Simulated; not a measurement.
Al on the Si site in metastable alpha cristobalite: one set of geometries, relaxed with PBE, evaluated (PAW, plane waves to 420 eV, 500 eV under r2SCAN) with PBE, r2SCAN.

Set-up: 96-site cell; 2×2×2 shifted k-points; start: the Si site; the neutral state's hole is spread over several atoms in PBE, though Al in silica is known to trap it on one oxygen, so the level and neutral formation energy aren't those of the trapped hole; charged states image-corrected; finite-size errors of tenths of an eV; flagged in the runs: a doubtful potential alignment, a host whose relaxation on this sampling wasn't shown to rest, a strain field that reaches the edge of the cell.

```csv
quantity,PBE,r2SCAN
host gap (eV),5.51,?
ε(0/−1) above the VBM (eV),0.69,?
"neutral formation energy against fcc Al, silicon (eV)",2.44,?
largest moment on one atom at charge 0 (μB),0.12,?
```

Problem. Given the lower rungs, what does r2SCAN give?

Solution. 
- host gap (eV), r2SCAN: 6.14
- ε(0/−1) above the VBM (eV), r2SCAN: 0.79
- neutral formation energy against fcc Al, silicon (eV), r2SCAN: 2.73
- largest moment on one atom at charge 0 (μB), r2SCAN: 0.14

The program is a first-principles code.
